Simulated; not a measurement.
Surface: C(111) 1x1 surface, 12 top atoms, 3 bilayers, bottom bilayer H-capped and fixed, every top atom capped by H; cell 7.5 x 8.7 Å; about 5 Å thick over the host's atoms, 36 atoms held. Computed with PBE-D3(BJ) (plane waves to 420 eV, PAW). k mesh 2 x 1 x 1. The slab states were run without spin polarisation. Slab thickness, cell and mesh are as stated and are not converged limits. All energies are electronic energies at 0 K, without vibrations. Each state was relaxed from one prepared geometry.

End state of this step: GeCl4 exchanges a ligand with a surface C-H group and HCl forms. Atoms near the product:

```
atom    x (Å)  y (Å)   z (Å)
------  -----  -----  ------
H(14)   7.545  8.705   7.815
H(62)   4.759  6.774  10.419
H(63)   3.798  6.568   7.810
H(78)   5.032  8.705   7.815
H(94)   5.080  4.359   7.808
H(95)   6.289  6.529   7.808
Ge(a0)  2.513  4.352   8.938
Cl(a1)  4.208  3.424   9.990
Cl(a2)  6.004  7.158  10.465
Cl(a3)  2.497  6.314  10.008
Cl(a4)  0.834  3.400   9.989
```

Question: What energy does it take to move HCl into the gas, one a cell, with the surface relaxed behind it, and what are its closest contacts before it leaves?

Answer: 0.32 eV. Its closest contacts to the rest of the cell: H(62)...Cl(a3) 2.35 Å, Cl(a2)...H(95) 2.75 Å, H(62)...H(63) 2.79 Å.
